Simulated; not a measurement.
Take GaCuSe₂ in the chalcopyrite structure (space group I-42d, No. 122; a = 5.570 Å, c = 11.075 Å) as the base. Axes: x, y, z lie along a, b, c of the conventional cell.

Computed with PBEsol (PAW; 420 eV plane waves; scalar-relativistic without spin-orbit coupling).

Modification: every lattice vector is stretched by 1.50 %, atoms relaxed at fixed cell.

Q: Predict the stress tensor and what it implies for the stiffness.

A: Stress of the strained cell less that of the base (GPa, compression positive):
```
  -2.84    0.00    0.00
   0.00   -2.84    0.00
   0.00    0.00   -2.83
```

Then B = −ΔP/(ΔV/V₀) with ΔV/V₀ = 0.0457 gives secant stiffness values (nonlinear terms included at this strain): B (at held cell shape, above the free-shape value) ≈ 62 GPa.

As a check, the harmonic strain energy −½ V₀ Δσ:ε is 8.6 meV/atom; the computed energy rise is 9.1 meV/atom.

Stability against distortions was not tested. All final runs are without spin polarisation.
